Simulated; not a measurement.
V_O+Y_Hf+Y_Hf in monoclinic HfO2: one set of geometries, relaxed with PBE, evaluated (PAW, plane waves to 420 eV, 500 eV under r2SCAN) with PBE, r2SCAN.

Details: 96-site cell; 2×2×2 shifted k-points; start: the O(1,3-fold) site; Hf 2.05 Å away; Hf 2.15 Å away; charged states image-corrected; no spin–orbit coupling; not converged in cell size; relaxed from one start, so a lower configuration may exist; flagged in the runs: a host whose relaxation on this sampling wasn't shown to rest, a strain field that reaches the edge of the cell, and under r2SCAN a doubtful potential alignment, which makes its charge-transition level less certain.

| quantity | PBE | r2SCAN |
|---|---|---|
| host gap (eV) | 4.04 | ___ |
| ε(0/−1) above the VBM (eV) | 3.01 | ___ |
| neutral formation energy against hcp Hf, O2 molecule in a box, hcp Y (eV) | 4.69 | ___ |
| largest moment on one atom at charge −1 (μB) | 0.07 | ___ |

Problem. Given the lower rungs, what does r2SCAN give?

Solution. 
- host gap (eV), r2SCAN: 4.54
- ε(0/−1) above the VBM (eV), r2SCAN: 3.25
- neutral formation energy against hcp Hf, O2 molecule in a box, hcp Y (eV), r2SCAN: 5.12
- largest moment on one atom at charge −1 (μB), r2SCAN: 0.07

The program is an electronic-structure code.
